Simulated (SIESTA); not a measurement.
**How a calculation on CsPdF₃ (Pm-3m, 5 atoms in the cell) responds to its settings**

```xyz
5
Lattice="4.4143 0.0000 0.0000 0.0000 4.4143 0.0000 0.0000 0.0000 4.4143" Properties=species:S:1:pos:R:3 pbc="T T T"
Cs     2.2071     2.2071     2.2071
Pd     0.0000     0.0000     0.0000
F      2.2071     0.0000     0.0000
F      0.0000     2.2071     0.0000
F      0.0000     0.0000     2.2071
```

Base run A: GGA PBEsol, numerical atomic orbitals DZP, PseudoDojo PBEsol standard norm-conserving potentials (rewritten from UPF to PSML) (SIESTA), self-consistent single point.

Its settings: XC.functional = GGA; XC.authors = PBEsol; potentials = PseudoDojo PBEsol standard; PAO.BasisSize = DZP; PAO.EnergyShift = 0.01 Ry; MeshCutoff = 400 Ry; kgrid.MonkhorstPack = 6 6 6; OccupationFunction = FD; ElectronicTemperature = 1578.21 K; MaxSCFIterations = 150; SCF.Mixer.Method = Pulay; SCF.Mixer.Weight = 0.1; SCF.Mixer.History = 6; SCF.DM.Tolerance = 1.0E-04.

The starting cell comes from a database of computed structures (which also holds hypothetical and non-ambient phases and stackings), without a prior relaxation at this level. Spin polarisation is off, although octahedral Pd²⁺ (d⁸) is expected to carry a moment: all values are for the non-magnetic state, which is probably not the ground state. Values carry the incompleteness of an atom-centred basis. In the base run, with a pressure of about -5 GPa the cell is away from its equilibrium volume at this level.

ΔF is the free energy per atom less that of run A. 

| run | kgrid.MonkhorstPack, ElectronicTemperature | ΔF (meV/atom) | pressure (GPa) | TS (meV/atom) | k-points |
|---|---|---|---|---|---|
| A | 6 6 6, 1578.21 K | 0.00 | -4.84 | 19.8 | 132 |
| B | 4 4 4, 348.14 K | 31.1 | -4.74 | 5.5 | 44 |
| C | 4 4 4, 1160.45 K | 18.0 | -4.73 | 19.5 | 44 |
| D | 4 4 4, 3481.36 K | -40.4 | -3.92 | 129.2 | 44 |
| E | 5 5 5, 348.14 K | 14.2 | -4.95 | 1.1 | 63 |
| F | 5 5 5, 1160.45 K | 9.4 | -4.88 | 11.3 | 63 |
| G | 5 5 5, 3481.36 K | -43.4 | -3.88 | 127.0 | 63 |
| H | 6 6 6, 348.14 K | 8.7 | -4.98 | 0.9 | 132 |
| I | 6 6 6, 1160.45 K | 4.4 | -4.92 | 10.0 | 132 |
| J | 6 6 6, 3481.36 K | -45.4 | -3.91 | 123.6 | 132 |
| K | 7 7 7, 348.14 K | 5.3 | -4.99 | 0.8 | 172 |
| L | 7 7 7, 1160.45 K | 1.86 | -4.94 | 7.9 | 172 |
| M | 7 7 7, 3481.36 K | -45.7 | -3.91 | 122.8 | 172 |

Run L against A: The free energy rises by 1.9 meV/atom and the pressure goes from -4.84 to -4.94 GPa.

Run B against A: The free energy rises by 31.1 meV/atom and the pressure moves little (-4.84 to -4.74 GPa).
